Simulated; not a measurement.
# PbTe in the rock salt structure (space group Fm-3m, No. 225)

```cif
data_PbTe
_chemical_formula_sum 'Te1 Pb1'
_space_group_name_H-M_alt 'P 1'
_space_group_IT_number 1
_cell_length_a 4.64500
_cell_length_b 4.64500
_cell_length_c 4.64500
_cell_angle_alpha 60.000
_cell_angle_beta 60.000
_cell_angle_gamma 60.000
loop_
_space_group_symop_operation_xyz
  'x, y, z'
loop_
_atom_site_label
_atom_site_type_symbol
_atom_site_fract_x
_atom_site_fract_y
_atom_site_fract_z
_atom_site_occupancy
Te1 Te 0.00000 0.00000 0.00000 1
Pb1 Pb 0.50000 0.50000 0.50000 1
```

Calculations: PBE (plane waves to 420 eV, PAW, no spin-orbit coupling). Settings: 9×9×9 k-points, 0.05 eV Fermi–Dirac smearing.

| Property | Result |
|---|---|
| Volume per atom | 35.43 Å³ |
| Density | 7.85 g/cm³ |
| Band gap | 0.83 eV, direct at L |
| Electron mass | 0.30 mₑ along k, 0.11 mₑ across |
| Hole mass | 0.49 mₑ along k, 0.092 mₑ across |
| Lowest conduction-band minima along the symmetry lines, above the VBM (not tested off the lines) | L along ⟨111⟩ 0.83 eV; a point along ⟨110⟩, about 0.5 Å⁻¹ from Γ 1.36 eV; a point along ⟨100⟩, about 0.3 Å⁻¹ from Γ 1.81 eV |
| Total energy | -9443.593 eV/atom (σ→0; compares only within this code and set-up) |

With Pb and Te present, leaving out spin-orbit coupling shifts the band edges strongly and makes the gap at L much too wide for this functional. Effective masses come from finite differences of ±0.01 Å⁻¹. Along k means along the line from Γ to the band edge. Stability against distortions was not tested.

The program is a first-principles code.
